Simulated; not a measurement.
Structure of amorphous silicon oxynitride (Si$_{24}$O$_{36}$N$_{8}$) (periodic cell): The frame is taken from the quench, at a set temperature of 300 K (mean kinetic temperature of the stretch 329 K), run with the CHGNet potential and a short-range wall. O and N atoms were pushed apart under 1.9 Å during the dynamics, to hinder bonds among them. The volume is set by the preparation, not predicted. It is a model cell: composition and starting density were chosen by hand, and all elements were melted together. The stretch lasted under a few ps.

```
CELL_PARAMETERS angstrom
      9.34439     0.00000     0.00000
      0.00000     9.34439     0.00000
      0.00000     0.00000     9.34439
ATOMIC_POSITIONS crystal
  Si 0.86727 0.18585 0.09068
  Si 0.16766 0.26639 0.34277
  Si 0.60805 0.28672 0.51299
  Si 0.33429 0.46320 0.55439
  Si 0.16295 0.55085 0.86410
  Si 0.10281 0.22685 0.89012
  Si 0.00193 0.67697 0.43918
  Si 0.41442 0.34318 0.12103
  Si 0.40628 0.86881 0.87880
  Si 0.18334 0.72512 0.67726
  Si 0.49409 0.59458 0.00374
  Si 0.04087 0.03608 0.19142
  Si 0.89976 0.59472 0.70209
  Si 0.04520 0.70379 0.11987
  Si 0.81330 0.50238 0.99501
  Si 0.49228 0.58744 0.31411
  Si 0.70491 0.76393 0.52295
  Si 0.48165 0.01381 0.45644
  Si 0.24354 0.03413 0.68790
  Si 0.91730 0.37262 0.46138
  Si 0.59757 0.06822 0.00034
  Si 0.45425 0.86400 0.17514
  Si 0.95212 0.10478 0.64469
  Si 0.65267 0.02804 0.69522
  O  0.87226 0.07307 0.22378
  O  0.48781 0.39312 0.57558
  O  0.86737 0.47884 0.83107
  O  0.73860 0.67398 0.67242
  O  0.05096 0.87368 0.13860
  O  0.44757 0.69955 0.87228
  O  0.75783 0.13087 0.97089
  O  0.64286 0.20282 0.66401
  O  0.51782 0.43071 0.24131
  O  0.26489 0.30368 0.19585
  O  0.50052 0.20817 0.05673
  O  0.14173 0.75887 0.51524
  O  0.74189 0.38566 0.44511
  O  0.17552 0.64006 0.02157
  O  0.54656 0.17280 0.40239
  O  0.64763 0.53227 0.96920
  O  0.06629 0.64748 0.28308
  O  0.14192 0.09184 0.31595
  O  0.39231 0.46210 0.98726
  O  0.34695 0.92056 0.03730
  O  0.61652 0.65394 0.41628
  O  0.08926 0.01400 0.60897
  O  0.92083 0.21146 0.52041
  O  0.01531 0.35602 0.31778
  O  0.35313 0.58494 0.41885
  O  0.36918 0.08421 0.57540
  O  0.40587 0.92758 0.32845
  O  0.86415 0.78598 0.44568
  O  0.24930 0.15775 0.80679
  O  0.22608 0.34541 0.48471
  O  0.89399 0.64389 0.05372
  O  0.82390 0.99120 0.68389
  O  0.97648 0.22165 0.77675
  O  0.60332 0.93745 0.12042
  O  0.13138 0.39119 0.91464
  O  0.83032 0.35603 0.09367
  N  0.95658 0.53494 0.53975
  N  0.47481 0.68854 0.16200
  N  0.04618 0.68218 0.78247
  N  0.60783 0.92240 0.55047
  N  0.04217 0.14954 0.04385
  N  0.54825 0.98288 0.84774
  N  0.27894 0.87103 0.75168
  N  0.26393 0.55166 0.69193
```

Method: PBE, scalar-relativistic without spin-orbit coupling (plane waves to 420 eV, PAW). Sampling: the zone centre alone; Fermi-Dirac width 0.02 eV; no spin polarisation.

Question: What static pressure (without the ions' kinetic part) does the frame have on this sampling and cutoff?

Answer: 6.31 GPa

Question: Give the DFT forces beside those of the CHGNet potential, and the mean absolute difference of the components.

Answer: 
```
atom     Fx     Fy     Fz  Fx CHGNet  Fy CHGNet  Fz CHGNet
----  -----  -----  -----  ---------  ---------  ---------
Si1    0.21   1.46  -1.18       0.18       1.17      -1.10
Si2    0.07   1.01  -2.62       0.23       0.72      -2.21
Si3    1.35   1.45   0.84       1.32       1.48       0.74
Si4    0.20   1.72  -1.46      -0.09       1.50      -1.36
Si5    0.40   0.39  -0.21       0.56       0.62      -0.15
Si6    1.24  -1.72   0.49       1.00      -1.57       0.72
Si7    1.40   1.94  -0.41       1.11       1.85      -0.25
Si8    0.83   0.26   0.29       0.57       0.24       0.21
Si9   -0.03  -0.51  -0.36      -0.10      -0.25      -0.33
Si10   2.15   0.65  -0.81       2.05       0.63      -0.02
Si11   0.67   2.57  -0.63       0.39       2.31      -0.45
Si12  -0.05  -0.51  -2.00      -0.21      -0.47      -1.84
Si13  -1.22   0.54   2.34      -0.88       0.49       1.75
Si14   0.14  -0.95  -0.23       0.20      -0.76      -0.17
Si15   0.15  -1.06  -0.19       0.23      -0.91      -0.15
Si16  -0.19   0.42   0.80      -0.05       0.27       0.80
Si17  -0.10  -0.72  -0.50      -0.28      -0.29      -0.40
Si18  -0.36   1.67   0.77      -0.12       1.75       1.01
Si19   0.83   0.04  -1.39       0.86      -0.21      -1.22
Si20  -1.89   0.61  -0.72      -1.65       0.74      -0.73
Si21  -0.09   0.79   1.13       0.27       0.79       0.88
Si22  -0.38   1.63  -2.12      -0.31       1.44      -1.93
Si23  -1.60   0.20   2.81      -1.43       0.12       2.64
Si24  -0.17   0.30   0.70      -0.42       0.12       0.64
O25   -0.86   0.44   1.08      -0.81       0.37       1.15
O26    0.28   0.33   0.07       0.15       0.41       0.13
O27    0.00  -0.20  -1.02       0.00      -0.25      -0.94
O28    1.12   0.48  -0.02       1.02       0.29      -0.01
O29    0.26   0.24   0.00       0.22       0.09      -0.20
O30    0.74   0.33   0.80       0.79       0.25       0.70
O31   -1.45  -1.02  -0.53      -1.41      -0.95      -0.67
O32    0.52  -1.19   0.12       0.47      -1.09       0.18
O33   -0.27  -1.01  -0.57      -0.29      -0.88      -0.57
O34   -0.14  -0.05   1.03      -0.10       0.06       0.96
O35    0.23  -0.90  -0.15       0.21      -0.90      -0.20
O36   -0.98   0.05  -0.91      -0.83       0.04      -0.95
O37   -1.07  -0.97   0.29      -1.05      -0.94       0.27
O38    0.15  -0.20  -0.40       0.15      -0.16      -0.33
O39   -0.28  -1.85  -1.43      -0.14      -1.77      -1.36
O40    0.48   0.22   0.59       0.42       0.21       0.52
O41   -0.51  -0.60  -0.40      -0.52      -0.62      -0.36
O42    1.15   0.88   1.86       1.05       0.85       1.71
O43   -1.46  -2.90   1.10      -1.38      -2.55       0.98
O44    0.41  -0.61   1.07       0.14      -0.63       1.09
O45    0.50   0.81  -0.03       0.49       0.73      -0.04
O46    1.14  -0.08   0.01       1.05      -0.12      -0.03
O47    0.10   0.28  -1.04       0.19       0.35      -0.98
O48    0.36  -0.51  -0.02       0.27      -0.38      -0.03
O49   -0.17  -0.99   0.64      -0.15      -0.76       0.38
O50   -0.34  -1.04  -0.70      -0.28      -1.07      -0.62
O51   -0.16  -0.41  -0.19      -0.24      -0.36      -0.07
O52   -0.27   0.29  -0.23      -0.37       0.21      -0.24
O53   -1.28   0.88   1.62      -1.22       0.85       1.49
O54   -0.21  -1.57   0.23      -0.23      -1.33       0.18
O55    0.07   0.24   0.92       0.05       0.29       0.91
O56    0.93   0.43   0.82       1.02       0.43       0.76
O57   -0.79  -1.35  -1.34      -0.78      -1.35      -1.45
O58    0.48   1.04   0.42       0.49       0.89       0.44
O59    0.16   0.99   0.38       0.18       1.02       0.27
O60    0.12   1.30  -0.04       0.11       1.23       0.08
N61    0.23  -2.05  -0.04       0.29      -2.04       0.12
N62   -0.13  -0.96   0.69      -0.11      -0.99       0.33
N63   -1.88  -0.93   0.38      -1.68      -0.86       0.12
N64   -0.48  -1.18  -0.61      -0.37      -1.10      -0.64
N65    0.39   0.01  -0.17       0.44       0.04      -0.17
N66    0.84   0.76  -1.66       0.73       0.59      -1.72
N67   -0.43  -0.99  -0.59      -0.52      -0.87      -0.53
N68   -1.07   1.39   2.64      -0.87       1.01       2.26
```
(forces in eV/Å)
Mean absolute difference 0.113 eV/Å against an r.m.s. DFT component of 0.97 eV/Å.
